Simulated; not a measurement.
**A computed series for YN: pressure series**

Consider YN in the rock salt structure (space group Fm-3m, No. 225; a = 4.9058 Å).

Cell and atoms are relaxed at each pressure.

Computed with PBE (PAW, no SOC).

Notes on the quantities. enthalpy: H = E + PV relative to the base's energy.

```json
[
 {"case": "base", "band gap": "0.21 eV", "enthalpy": "–", "electron mass": "1.3 mₑ along k, 0.11 mₑ across", "smallest direct gap": "0.61 eV", "width of the top valence band": "2.22 eV"},
 {"case": "pressure −2 GPa", "band gap": "0.23 eV", "enthalpy": "-0.19 eV/atom", "electron mass": "1.3 mₑ along k, 0.12 mₑ across (at X)", "smallest direct gap": "0.64 eV", "width of the top valence band": "2.19 eV"},
 {"case": "pressure −1 GPa", "band gap": "0.22 eV", "enthalpy": "-0.09 eV/atom", "electron mass": "1.3 mₑ along k, 0.11 mₑ across (at X)", "smallest direct gap": "0.62 eV", "width of the top valence band": "2.20 eV"},
 {"case": "pressure 0.3 GPa", "band gap": "0.21 eV", "enthalpy": "+0.03 eV/atom", "electron mass": "1.3 mₑ along k, 0.11 mₑ across (at X)", "smallest direct gap": "0.60 eV", "width of the top valence band": "2.22 eV"},
 {"case": "pressure 0.7 GPa", "band gap": "0.20 eV", "enthalpy": "+0.06 eV/atom", "electron mass": "1.3 mₑ along k, 0.11 mₑ across (at X)", "smallest direct gap": "0.60 eV", "width of the top valence band": "2.23 eV"},
 {"case": "pressure 1.5 GPa", "band gap": "0.20 eV", "enthalpy": "+0.14 eV/atom", "electron mass": "1.3 mₑ along k, 0.11 mₑ across (at X)", "smallest direct gap": "0.59 eV", "width of the top valence band": "2.24 eV"},
 {"case": "pressure 3 GPa", "band gap": "0.18 eV", "enthalpy": "+0.27 eV/atom", "electron mass": "1.3 mₑ along k, 0.10 mₑ across (at X)", "smallest direct gap": "0.56 eV", "width of the top valence band": "2.27 eV"},
 {"case": "pressure 5 GPa", "band gap": "0.16 eV", "enthalpy": "+0.45 eV/atom", "electron mass": "1.3 mₑ along k, 0.098 mₑ across (at X)", "smallest direct gap": "0.53 eV", "width of the top valence band": "2.30 eV"},
 {"case": "pressure 7.5 GPa", "band gap": "0.14 eV", "enthalpy": "+0.68 eV/atom", "electron mass": "1.3 mₑ along k, 0.092 mₑ across (at X)", "smallest direct gap": "0.50 eV", "width of the top valence band": "2.34 eV"},
 {"case": "pressure 10 GPa", "band gap": "0.11 eV", "enthalpy": "+0.90 eV/atom", "electron mass": "1.3 mₑ along k, 0.086 mₑ across", "smallest direct gap": "0.46 eV", "width of the top valence band": "2.37 eV"}
]
```

Load acts through the strain it causes; cell and atoms are relaxed under it. Masses are band curvatures over ±0.01 Å⁻¹ around the edge. Along k means along the line from Γ to the band edge. Whether these cells are dynamically stable was not tested. Competing high-pressure phases were not computed. The base started in P3_121 and relaxed to Fm-3m at this level. A zero or small gap of YN can be the functional's error rather than a property of the material.
